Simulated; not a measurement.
Step 3 of the relaxation of As on the Si site in alpha quartz, charge −1: positions (Å) and forces (eV/Å). The numbers are results of PBE, PAW (plane waves to 420 eV), not measurements. 2×2×2 Γ-centred k-points, no spin polarisation. The relaxation began from the geometry relaxed at the charge before, with small random moves.

```
72
Lattice="10.0423 0.0000 0.0000 -5.0211 8.6968 0.0000 0.0000 0.0000 11.0190" Properties=species:S:1:pos:R:3:forces:R:3 pbc="T T T"
As    -1.4241     1.8067     1.7258    0.6114    0.2290    0.3664
Si     2.5138    -0.0062     3.6214   -0.0402    0.0713   -0.0270
Si     1.3410     2.2644     0.0705   -0.0430   -0.0553   -0.0478
O     -1.1788     3.2594     2.8608   -0.2325   -0.1529   -0.0844
O      0.3754     1.7895     1.2772   -0.1291   -0.1336   -0.0311
O      1.5441     1.0714     4.3427    0.1372   -0.1287    0.0705
O      0.7872     3.5719     4.7117   -0.0653    0.0619    0.0267
O      3.4649     0.6915     2.4859    0.0177   -0.0269    0.0603
O      2.8593     2.5265     0.6370   -0.0451   -0.0653    0.0497
Si    -1.1951     2.0484     7.3298   -0.0280   -0.0580   -0.0620
Si     2.3971     0.0359     9.1870   -0.0298    0.0303   -0.0129
Si     1.2944     2.2252     5.4460    0.0226    0.0922   -0.0771
O     -1.0503     3.1907     8.4704    0.0720    0.0601   -0.0410
O      0.2251     1.7547     6.5838   -0.0668   -0.0617    0.0625
O      1.4283     1.1069     9.9243    0.0185    0.0509   -0.0070
O      0.8137     3.6385    10.3876    0.0297   -0.0525   -0.0349
O      3.3327     0.7653     8.0684   -0.0337   -0.0233    0.0066
O      2.7161     2.5565     6.1637    0.0235   -0.0482    0.0573
Si    -3.7344     6.4551     1.8063    0.0471   -0.0228    0.0599
Si    -0.1734     4.2784     3.5956   -0.0347    0.0323   -0.1215
Si    -1.2064     6.6230    -0.0056   -0.0036   -0.0573    0.0145
O     -3.4802     7.5915     2.9345    0.0153   -0.0435   -0.0486
O     -2.3216     6.1504     1.0732   -0.0268    0.0497   -0.0280
O     -1.0697     5.4125     4.3710   -0.0317    0.0304    0.0813
O     -1.5499     7.9880     4.7511   -0.0341   -0.0102   -0.0335
O      0.8269     5.0507     2.5527    0.0324    0.1152   -0.0482
O      0.2109     6.9114     0.7419   -0.0107   -0.0076    0.0657
Si    -3.6938     6.4607     7.3259   -0.0169   -0.0549   -0.0259
Si    -0.1505     4.2903     9.2532    0.0076   -0.0555    0.0899
Si    -1.1418     6.5892     5.4864    0.1126   -0.0365   -0.0532
O     -3.5768     7.6366     8.4468    0.0803   -0.0187   -0.0321
O     -2.2551     6.1992     6.6151   -0.0716    0.0558    0.0221
O     -1.0792     5.4566     9.8920    0.0430    0.1037   -0.0561
O     -1.6660     8.0078    10.2846    0.0300   -0.0268   -0.0078
O      0.8101     4.9794     8.1347   -0.0434    0.0581   -0.0010
O      0.3014     6.7793     6.2268   -0.0239   -0.0296    0.0513
Si     3.9434     2.0878     1.7801    0.0895    0.0795   -0.0375
Si     7.5002    -0.0763     3.8619    0.4765   -0.1125   -0.1261
Si     6.3827     2.4601    -0.1475    0.1328    0.2386   -0.2564
O      3.9787     3.2336     2.9457   -0.0225    0.0435    0.0404
O      5.4323     1.9403     1.1180   -0.1336   -0.0123   -0.0697
O      6.5094     1.1274     4.3781   -0.2902   -0.0690   -0.0194
O      5.8645     3.6764     4.7864   -0.0231    0.0338   -0.0265
O      8.8507     0.4389     3.1703   -0.1046    0.2193   -0.2353
O      7.8653     2.9624     0.1746    0.1805   -0.1915    0.3420
Si     3.7852     2.1295     7.3063    0.0243   -0.0043    0.0091
Si     7.3490     0.0532     9.1721   -0.0528    0.0305   -0.0475
Si     6.3337     2.2900     5.4960    0.1610   -0.0789   -0.0461
O      3.8482     3.3545     8.3704   -0.0010    0.0847   -0.0029
O      5.2325     1.8420     6.6173   -0.0155    0.0439   -0.0147
O      6.3827     1.2059     9.7793   -0.2016   -0.0128    0.0305
O      5.6520     3.7777    10.2479   -0.3181   -0.2779    0.1823
O      8.3404     0.6727     8.0357    0.0614   -0.0601   -0.0193
O      7.7620     2.5528     6.2274   -0.0265    0.0882    0.0823
Si     1.3140     6.4352     1.8560   -0.0429    0.0466    0.0610
Si     4.8943     4.3644     3.6711   -0.0402   -0.1253    0.0037
Si     3.7683     6.7084    -0.0171    0.0163   -0.1709   -0.0016
O      1.5334     7.6183     2.9519   -0.0616    0.0278    0.0297
O      2.7222     6.1361     1.0884   -0.0168    0.0100   -0.0105
O      3.9106     5.4210     4.4299    0.0255   -0.0117    0.0254
O      3.0314     7.8328     5.1783   -0.5109    0.0665    0.0930
O      5.7966     5.0970     2.5375   -0.0412    0.1108    0.0280
O      5.2120     6.9483     0.6993    0.0029   -0.0042   -0.0337
Si     1.3307     6.3300     7.4186   -0.0472    0.0527   -0.0130
Si     4.7809     4.4674     9.0969    0.1918   -0.0821   -0.0131
Si     3.7590     6.4914     5.6543    0.1637    0.0200   -0.1018
O      1.4372     7.5587     8.4928    0.0244    0.0339   -0.0691
O      2.7966     5.9092     6.8335    0.0876   -0.0650    0.0098
O      3.8738     5.6297     9.7803   -0.0432    0.1126   -0.0390
O      3.2372     8.1134    10.3741    0.0818    0.0224    0.1043
O      5.8403     5.0855     8.0196   -0.0434    0.0212   -0.0213
O      5.2375     6.8799     6.2169    0.0260    0.0204   -0.0401
```

The cell's energy here lies 0.15 eV above the relaxed end, reached after 12 steps.
